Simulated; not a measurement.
## GaN (model structure, started from the GeS type, Fm-3m, No. 225, 8 atoms in the cell; like a known high-pressure phase)

Method: PBEsol (plane waves, PAW).

Run with plane-wave cutoff 520 eV, 8×18×18 k mesh (along the axes of the cell as run), Fermi–Dirac smearing 0.05 eV, scalar-relativistic PAW data made under PBE.

Cell (relaxed with PBEsol):

```
CELL_PARAMETERS angstrom
      8.43887     0.00000     0.00000
      0.00000     2.98359     0.00000
      0.00000     0.00000     2.98359
ATOMIC_POSITIONS crystal
  Ga 0.12500 0.25000 0.25000
  Ga 0.37500 0.75000 0.75000
  Ga 0.87500 0.75000 0.75000
  Ga 0.62500 0.25000 0.25000
  N  0.87500 0.25000 0.25000
  N  0.62500 0.75000 0.75000
  N  0.12500 0.75000 0.75000
  N  0.37500 0.25000 0.25000
```

- band gap = 0.55 eV (on the SCF k mesh)

Spin–orbit coupling is not included.

The result took around 60 core-seconds (rough).

A model structure was made by putting elements into a prototype or built by hand; it is no filed structure, need not be a known phase, and can be a saddle point held by its symmetry.
